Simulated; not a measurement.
Starting geometry of a relaxation of a model of amorphous Si18O36 on silicon (001), as a machine-learned potential (CHGNet) left it. It is a model cell: composition and starting density were chosen by hand.

```yaml
crystal:
  lattice:
    - [7.73575, 0.00000, 0.00000]
    - [0.00000, 7.73575, 0.00000]
    - [0.00000, 0.00000, 23.73484]
  atoms:
    - { symbol: Si, position: [0.01626, 0.00217, 0.02083] }
    - { symbol: Si, position: [0.98088, 0.49586, 0.01470] }
    - { symbol: Si, position: [0.43456, 0.99535, 0.00999] }
    - { symbol: Si, position: [0.47869, 0.50031, 0.03153] }
    - { symbol: Si, position: [0.99780, 0.25436, 0.07427] }
    - { symbol: Si, position: [0.99621, 0.74479, 0.07191] }
    - { symbol: Si, position: [0.49220, 0.23543, 0.07154] }
    - { symbol: Si, position: [0.48585, 0.76529, 0.07273] }
    - { symbol: Si, position: [0.24786, 0.25314, 0.13130] }
    - { symbol: Si, position: [0.24172, 0.75189, 0.13250] }
    - { symbol: Si, position: [0.74507, 0.25040, 0.12751] }
    - { symbol: Si, position: [0.74360, 0.75465, 0.12596] }
    - { symbol: Si, position: [0.24653, 0.00676, 0.18911] }
    - { symbol: Si, position: [0.24929, 0.50010, 0.19008] }
    - { symbol: Si, position: [0.75282, 0.99988, 0.18351] }
    - { symbol: Si, position: [0.74739, 0.50723, 0.18345] }
    - { symbol: Si, position: [0.99393, 0.99809, 0.24461] }
    - { symbol: Si, position: [0.99199, 0.50469, 0.24478] }
    - { symbol: Si, position: [0.50743, 0.01764, 0.24063] }
    - { symbol: Si, position: [0.50825, 0.50974, 0.24385] }
    - { symbol: Si, position: [0.92280, 0.25164, 0.29425] }
    - { symbol: Si, position: [0.99595, 0.75019, 0.30427] }
    - { symbol: Si, position: [0.60179, 0.26036, 0.29150] }
    - { symbol: Si, position: [0.50763, 0.77009, 0.29496] }
    - { symbol: Si, position: [0.35250, 0.19836, 0.42674] }
    - { symbol: Si, position: [0.26177, 0.78752, 0.35214] }
    - { symbol: Si, position: [0.77388, 0.18900, 0.37726] }
    - { symbol: Si, position: [0.73876, 0.78857, 0.35781] }
    - { symbol: Si, position: [0.69714, 0.79922, 0.83919] }
    - { symbol: Si, position: [0.37277, 0.61355, 0.66928] }
    - { symbol: Si, position: [0.79810, 0.15424, 0.61067] }
    - { symbol: Si, position: [0.02055, 0.41654, 0.44829] }
    - { symbol: Si, position: [0.67587, 0.53126, 0.74032] }
    - { symbol: Si, position: [0.94311, 0.36736, 0.65952] }
    - { symbol: Si, position: [0.26924, 0.55610, 0.91506] }
    - { symbol: Si, position: [0.49316, 0.56450, 0.42917] }
    - { symbol: Si, position: [0.18752, 0.98345, 0.68745] }
    - { symbol: Si, position: [0.35484, 0.29663, 0.74319] }
    - { symbol: Si, position: [0.86454, 0.16039, 0.87687] }
    - { symbol: Si, position: [0.07893, 0.99919, 0.59444] }
    - { symbol: Si, position: [0.37674, 0.92784, 0.88919] }
    - { symbol: Si, position: [0.93795, 0.62451, 0.56384] }
    - { symbol: Si, position: [0.68355, 0.48759, 0.92119] }
    - { symbol: Si, position: [0.20302, 0.25730, 0.82815] }
    - { symbol: Si, position: [0.52766, 0.65821, 0.55617] }
    - { symbol: Si, position: [0.45442, 0.06357, 0.54460] }
    - { symbol: O, position: [0.79933, 0.98126, 0.84346] }
    - { symbol: O, position: [0.13176, 0.49574, 0.96167] }
    - { symbol: O, position: [0.24832, 0.44694, 0.85751] }
    - { symbol: O, position: [0.25537, 0.09643, 0.56678] }
    - { symbol: O, position: [0.49797, 0.86242, 0.55557] }
    - { symbol: O, position: [0.48160, 0.56667, 0.49745] }
    - { symbol: O, position: [0.39473, 0.57664, 0.60214] }
    - { symbol: O, position: [0.45688, 0.09621, 0.47713] }
    - { symbol: O, position: [0.55046, 0.37457, 0.76308] }
    - { symbol: O, position: [0.85166, 0.44837, 0.71583] }
    - { symbol: O, position: [0.31683, 0.65706, 0.40616] }
    - { symbol: O, position: [0.49241, 0.85090, 0.83702] }
    - { symbol: O, position: [0.98633, 0.50711, 0.50961] }
    - { symbol: O, position: [0.01093, 0.53135, 0.62065] }
    - { symbol: O, position: [0.61238, 0.17381, 0.57390] }
    - { symbol: O, position: [0.26600, 0.78545, 0.68573] }
    - { symbol: O, position: [0.76283, 0.98202, 0.39123] }
    - { symbol: O, position: [0.73972, 0.66941, 0.89164] }
    - { symbol: O, position: [0.73782, 0.68015, 0.78460] }
    - { symbol: O, position: [0.70758, 0.31201, 0.88369] }
    - { symbol: O, position: [0.28132, 0.44676, 0.69902] }
    - { symbol: O, position: [0.24910, 0.76414, 0.90458] }
    - { symbol: O, position: [0.72881, 0.62546, 0.57091] }
    - { symbol: O, position: [0.18787, 0.29093, 0.45862] }
    - { symbol: O, position: [0.85501, 0.29310, 0.43243] }
    - { symbol: O, position: [0.67654, 0.64649, 0.40871] }
    - { symbol: O, position: [0.48688, 0.36015, 0.41114] }
    - { symbol: O, position: [0.35613, 0.11434, 0.70626] }
    - { symbol: O, position: [0.78064, 0.48544, 0.98178] }
    - { symbol: O, position: [0.02492, 0.81600, 0.55933] }
    - { symbol: O, position: [0.57005, 0.63880, 0.69242] }
    - { symbol: O, position: [0.27302, 0.09805, 0.86858] }
    - { symbol: O, position: [0.50387, 0.97855, 0.94213] }
    - { symbol: O, position: [0.99197, 0.24617, 0.82809] }
    - { symbol: O, position: [0.22278, 0.00613, 0.99823] }
    - { symbol: O, position: [0.47241, 0.50854, 0.93570] }
```

Method: PBE, scalar-relativistic without spin-orbit coupling (plane waves to 420 eV, PAW). Sampling: a 2×2×1 Γ-centred mesh; Fermi-Dirac width 0.05 eV; no spin polarisation. The cell may change along c alone.

Bonds are counted up to Si-Si 2.60 Å, Si-O 2.16 Å, O-O 1.58 Å. Two cations that share two anions don't count as bonded, nor two that share one unless they lie closer than Si-Si 2.38 Å.

Task: What does the relaxation do?

Result: The energy falls by 70 meV/atom in 39 steps, and the largest force component goes from 1.77 to 0.019 eV/Å. The calculation finished and met its thresholds. The volume changes by -5.3 %, to 1344.5 Å³ (the energy change holds a step of up to some meV/atom where a fresh plane-wave basis is taken at the new cell). Stress components of up to 2.2 GPa stay. Mean coordination at one set of cut-offs (Si counts both Si and O neighbours; crystal and film together): Si 3.78 to 3.87, O 2.00 to 2.06. A later run seeded with moments kept them.

Task: How do the atoms move (Å, apart from the cell's own change and a common shift)?

Result: 
| atom | dx | dy | dz |
|---|---|---|---|
| Si27 | -1.05 | -0.39 | 0.71 |
| O73 | -1.13 | 0.13 | -0.39 |
| O70 | -0.69 | -0.71 | -0.27 |
| O51 | 0.17 | -0.25 | -0.89 |
| O60 | 0.03 | -0.65 | -0.67 |
| Si32 | -0.58 | -0.57 | -0.40 |
| O71 | -0.72 | -0.30 | 0.43 |
| O59 | -0.13 | 0.05 | -0.82 |
| O47 | 0.53 | -0.37 | 0.48 |
| O66 | 0.32 | -0.37 | 0.61 |
| Si25 | -0.58 | -0.21 | -0.39 |
| O50 | -0.03 | -0.47 | -0.55 |
| Si21 | -0.03 | 0.46 | 0.55 |
| Si39 | 0.35 | -0.32 | 0.53 |
| Si4 | -0.65 | 0.18 | 0.18 |
| O80 | 0.36 | -0.18 | 0.56 |
| Si31 | -0.14 | -0.64 | 0.01 |
| O63 | -0.37 | -0.31 | 0.42 |
| Si17 | 0.00 | 0.39 | 0.43 |
| Si26 | -0.05 | 0.53 | 0.23 |
| O52 | -0.32 | -0.47 | 0.02 |
| Si42 | -0.02 | -0.31 | -0.47 |
| Si1 | 0.16 | 0.37 | -0.40 |
| O72 | -0.40 | -0.38 | -0.10 |
| O78 | 0.52 | -0.06 | -0.16 |
| O74 | -0.14 | 0.33 | -0.41 |
| O57 | -0.15 | 0.46 | 0.26 |
| O56 | -0.06 | 0.01 | -0.54 |
| Si36 | -0.52 | -0.11 | -0.04 |
| Si34 | -0.03 | -0.41 | -0.34 |
| Si37 | -0.18 | 0.36 | -0.33 |
| O58 | 0.50 | -0.03 | -0.02 |
| O65 | 0.46 | -0.19 | -0.04 |
| Si40 | -0.14 | -0.21 | -0.43 |
| O54 | -0.02 | 0.18 | -0.46 |
| O49 | 0.49 | -0.06 | 0.00 |
| O53 | 0.04 | 0.49 | 0.05 |
| Si29 | 0.42 | -0.25 | 0.07 |
| Si46 | 0.00 | -0.30 | -0.37 |
| O82 | 0.12 | -0.13 | 0.43 |
| Si41 | 0.45 | -0.04 | 0.00 |
| Si43 | 0.18 | -0.22 | 0.36 |
| Si22 | -0.09 | 0.29 | 0.33 |
| Si30 | -0.03 | 0.42 | 0.16 |
| Si23 | 0.06 | 0.08 | 0.43 |
| O81 | 0.21 | 0.35 | -0.16 |
| O75 | 0.23 | 0.10 | 0.36 |
| O76 | 0.05 | -0.35 | -0.25 |
| O68 | 0.43 | -0.02 | 0.03 |
| O62 | -0.11 | 0.39 | 0.14 |
| O61 | -0.10 | -0.39 | -0.15 |
| Si2 | 0.36 | 0.23 | 0.04 |
| O64 | 0.08 | -0.41 | 0.03 |
| Si6 | 0.13 | 0.36 | -0.13 |
| O67 | -0.05 | 0.38 | 0.13 |
| O69 | -0.01 | -0.25 | -0.30 |
| Si13 | 0.00 | 0.25 | 0.29 |
| O77 | -0.02 | 0.32 | 0.20 |
| Si18 | 0.04 | 0.29 | 0.23 |
| O79 | 0.33 | -0.03 | 0.16 |
| Si15 | 0.18 | 0.29 | 0.12 |
| Si28 | -0.26 | -0.16 | 0.19 |
| O48 | -0.12 | 0.09 | -0.31 |
| Si11 | 0.17 | 0.28 | 0.08 |
| Si12 | 0.17 | 0.28 | 0.04 |
| Si10 | 0.03 | 0.28 | 0.16 |
| Si16 | 0.06 | 0.27 | 0.15 |
| Si7 | 0.13 | 0.25 | 0.11 |
| Si44 | 0.29 | -0.03 | 0.06 |
| Si19 | 0.13 | 0.24 | 0.09 |
| Si24 | -0.14 | 0.23 | 0.05 |
| O55 | 0.09 | -0.01 | -0.24 |
| Si45 | -0.02 | -0.14 | -0.21 |
| Si38 | 0.03 | 0.18 | -0.18 |
| Si3 | 0.12 | 0.19 | 0.11 |
| Si35 | 0.24 | -0.01 | 0.05 |
| Si20 | -0.02 | 0.12 | 0.20 |
| Si5 | 0.14 | 0.18 | -0.03 |
| Si33 | 0.14 | 0.04 | -0.17 |
| Si8 | 0.09 | 0.13 | 0.13 |
| Si14 | 0.00 | 0.16 | 0.11 |
| Si9 | 0.04 | 0.12 | 0.11 |
